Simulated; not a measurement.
Functionals compared on the (311) surface of beta tin in its 1x1 cell, outermost plane spacing 0.41 Å in the ideal cut, in the program (plane waves, PAW). The structure was relaxed with PBE; the other rows are single points on it. Cutoff 420 eV (500 eV for r2SCAN).

Slab: 26 atoms, 10.1 Å thick at the start (thin: gaps and levels are the slab's own); k 6x4x1, smearing 0.1 eV, dipole-corrected; all atoms relaxed, and the outer ones moved far from the ideal cut, so the values are for a strongly rebuilt face; held to the start's symmetry, so lower structures may exist; no spin, no spin-orbit, no U. These notes are the PBE run's.

| functional | work function of the top face (eV) | rough cost of the single point |
|---|---|---|
| PBE | 4.03 | – |
| LDA | 4.30 | very roughly 5 core-minutes |
| PBEsol | 4.11 | very roughly 5 core-minutes |
| RPBE | 3.92 | roughly 7 core-minutes |
| r2SCAN | … | about 13 core-minutes (a rough figure) |

What belongs in the gaps?


- r2SCAN, work function of the top face (eV): 4.14

The program is an electronic-structure code.
